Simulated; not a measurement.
Cell A: SiO2 (quartz, P3₁21), 9 atoms in the cell, k-point mesh 12×12×6 on the run's own vectors.
```
CELL_PARAMETERS angstrom
      5.02097     0.00000     0.00000
     -2.51049     4.34829     0.00000
      0.00000     0.00000     5.50948
ATOMIC_POSITIONS crystal
  O  0.41446 0.25583 0.20549
  O  0.74417 0.15863 0.53882
  O  0.84137 0.58554 0.87216
  O  0.25583 0.41446 0.79451
  O  0.15863 0.74417 0.46118
  O  0.58554 0.84137 0.12784
  Si 0.47650 0.00000 0.33333
  Si 0.00000 0.47650 0.66667
  Si 0.52350 0.52350 0.00000
```

Cell B: AlN (wurtzite, P6₃mc), 4 atoms in the cell, k-point mesh 12×12×8 on the run's own vectors.
```cif
data_Al2N2
_chemical_formula_sum 'Al2 N2'
_space_group_name_H-M_alt 'P 1'
_space_group_IT_number 1
_cell_length_a 3.12976
_cell_length_b 3.12976
_cell_length_c 5.01740
_cell_angle_alpha 90.000
_cell_angle_beta 90.000
_cell_angle_gamma 120.000
loop_
_space_group_symop_operation_xyz
  'x, y, z'
loop_
_atom_site_label
_atom_site_type_symbol
_atom_site_fract_x
_atom_site_fract_y
_atom_site_fract_z
_atom_site_occupancy
Al1 Al 0.66667 0.33333 0.49924 1
Al2 Al 0.33333 0.66667 0.99924 1
N1 N 0.66667 0.33333 0.88076 1
N2 N 0.33333 0.66667 0.38076 1
```

Cell C: LiNbO3 (R3c), 10 atoms in the cell; spin state with PBE: run without spin, k-point mesh 8×8×8 on the run's own vectors.
```yaml
crystal:
  lattice:
    - [-2.59484, 4.49440, 0.00000]
    - [-5.18969, 0.00000, 0.00000]
    - [-2.59484, 1.49813, 4.67202]
  atoms:
    - { symbol: Li, position: [0.28068, 0.28068, 0.15796] }
    - { symbol: Li, position: [0.78068, 0.78068, 0.65796] }
    - { symbol: Nb, position: [0.99956, 0.99956, 0.00132] }
    - { symbol: Nb, position: [0.49956, 0.49956, 0.50132] }
    - { symbol: O, position: [0.72020, 0.35717, 0.81314] }
    - { symbol: O, position: [0.35717, 0.10949, 0.81314] }
    - { symbol: O, position: [0.10949, 0.72020, 0.81314] }
    - { symbol: O, position: [0.60949, 0.85717, 0.31314] }
    - { symbol: O, position: [0.22020, 0.60949, 0.31314] }
    - { symbol: O, position: [0.85717, 0.22020, 0.31314] }
```

Cell D: ZnS (zinc blende, F-43m), 2 atoms in the cell, k-point mesh 12×12×12 on the run's own vectors.
```xyz
2
Lattice="0.0000 2.7216 2.7216 2.7216 0.0000 2.7216 2.7216 2.7216 0.0000" Properties=species:S:1:pos:R:3 pbc="T T T"
Zn     0.0000     0.0000     0.0000
S      4.0824     4.0824     4.0824
```

Cell E: GaAs (zinc blende, F-43m), 2 atoms in the cell, k-point mesh 10×10×10 on the run's own vectors.
Space group F-43m (No. 216); a = b = c = 5.7461 Å, α = β = γ = 90.00°

```tsv
atom	site	symmetry	x	y	z
Ga	4a	-43m	0.0000	0.0000	0.0000
As	4c	-43m	0.2500	0.2500	0.2500
```
(The calculation used a cell of 2 atoms; values per cell refer to that cell.)

All numbers come from an electronic-structure code, plane waves with PAW, its PAW set soft_1, cutoff 500 eV. The structures are at rest with PBE; other levels are single points on them. Neutral cells; Fermi-Dirac smearing of at most 0.05 eV in the solids, energies taken to zero width. The lattices are those relaxed with PBE, so at other levels the solids can be strained. No structure search was made; lower ones may exist. No Hubbard U is applied. The runs are scalar-relativistic, without spin-orbit coupling. A dispersion term ran beside these levels; it doesn't touch the electrons. Gaps are highest filled to lowest empty Kohn-Sham level on the run's k-point mesh, states of defects and surfaces included; edges off the mesh make the true gap smaller, and under 0.08 eV counts as none.

**Question.** Put the candidates in order of band gap (eV), highest first, for r2SCAN.

**Answer.** A (6.33 (indirect)), B (4.67 (direct)), C (3.95 (indirect)), D (2.56 (direct)), E (0.63 (direct))
